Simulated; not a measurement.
Unnamed-code run on a (110) slab of W (cut from a parent of space group no. 229; 5 atoms in the cell): self-consistent single point.

Computed with PBE, PAW files (plane waves; the unnamed code).

```xyz
5
Lattice="2.7230 0.0000 0.0000 -3.6306 2.5672 0.0000 0.0000 0.0000 22.8932" Properties=species:S:1:pos:R:3 pbc="T T T"
W      0.0000     0.0000     7.0000
W      0.9077     1.2836     9.2233
W      0.0000     0.0000    11.4466
W      0.9077     1.2836    13.6699
W      0.0000     0.0000    15.8932
```

Reference input (self-consistent single point, DFT, PBE, plane waves, PAW files): basis.ecutwfc = 420 eV; kpoints.mp_grid.grid = 10 10 1; hamiltonian.xc = pbe; hamiltonian.pseudopotentials = {kind: paw} (the program's default PAW files); scf.occupations.method = fermi_dirac; scf.occupations.width = 0.1 eV. This run's input differs from it in these lines:

Unnamed-code input:
```diff
@@ -14,3 +14,3 @@
 kpoints:
-  mp_grid: { grid: [10, 10, 1] }
+  mp_grid: { grid: [13, 13, 1] }
 hamiltonian:
```

The program printed (abridged):

```
SCF iter   1: F=—  HF=-51928.682183 eV  |F-HF|=—  |Δ(HF+E_count)|=         —  Δρ=4.77e-2  dr2=1.73e1  ethr=3.10e-3  ⟨swp⟩=8.4  Hψ=21797  notcnv=0  defer=18
all-band conjugate gradients solve this SCF's bands
automatic band count: the SCF goes on with 49 bands, as 42 were too few: the levels above may hold too much charge
preconditioner: auto → LDOS
SCF iter   2: F=—  HF=-51927.234002 eV  |F-HF|=—  |Δ(HF+E_count)|=    1.45e0  Δρ=2.51e-2  dr2=2.71e0  ethr=3.10e-3  ⟨swp⟩=3.6  Hψ=6224  notcnv=0  defer=78
   [... lines left out ...]
SCF iter   7: F=—  HF=-51926.758961 eV  |F-HF|=—  |Δ(HF+E_count)|=   1.60e-5  Δρ=6.74e-5  dr2=1.46e-5  ethr=3.23e-7  ⟨swp⟩=2.0  Hψ=2835  notcnv=0  defer=73
SCF iter   8: F=—  HF=-51926.759018 eV  |F-HF|=—  |Δ(HF+E_count)|=   5.75e-5  Δρ=1.65e-5  dr2=1.58e-6  ethr=2.09e-8  ⟨swp⟩=2.3  Hψ=3364  notcnv=0  defer=73
SCF iter   9: F=—  HF=-51926.759019 eV  |F-HF|=—  |Δ(HF+E_count)|=   2.93e-7  Δρ=7.12e-6  dr2=1.64e-7  ethr=2.26e-9  ⟨swp⟩=2.3  Hψ=3376  notcnv=0  defer=73
SCF iter  10: F=-51926.759019 eV  HF=-51926.759019 eV  |F-HF|=8.88e-10  |Δ(HF+E_count)|=   6.82e-8  Δρ=1.75e-6  dr2=6.29e-9  ethr=1.43e-10  ⟨swp⟩=13.0  Hψ=10719  notcnv=0
SCF 1 converged in 10 iterations: F = -51926.759019 eV  dr2 = 6.29e-9
Free energy (F): -51926.759019 eV
Internal energy: -51926.643476 eV  (E = F + TS)
E sigma→0 (E₀):  -51926.701247 eV
Entropy (-TS):   -0.115543 eV (-23.109 meV/atom)
Fermi energy:    8.718122 eV
--- Forces (eV/Å), atoms counted from 1 ---
  atom   1  W      0.00000000     0.00000000     0.11566634
  atom   2  W     -0.00000000     0.00000000    -0.65423127
  atom   3  W      0.00000000     0.00000000     0.00000000
  atom   4  W      0.00000000    -0.00000000     0.65423127
  atom   5  W     -0.00000000    -0.00000000    -0.11566634
--- Stress (GPa, compression-positive) ---
        0.363005      -0.605339       0.000000
       -0.605339      -0.065034       0.000000
        0.000000       0.000000       1.882870
  P = ⅓ Tr σ = 0.7269 GPa (7.269 kbar)
  The stress holds the Pulay correction. Without it, at fixed plane waves, as pw.x and ABINIT print it: P = 0.6815 GPa
```

The run converged in 10 iterations. Against the reference run the free energy falls by 7.8 meV/atom and the largest force goes from 0.695 to 0.654 eV/Å.

The starting cell has typed, rounded lattice constants, without a prior relaxation at this level. The slab is cut from that crystal, and its faces are unrelaxed. Its lattice was rescaled by up to half a per cent. Spin-orbit coupling is off. Spin polarisation is off.
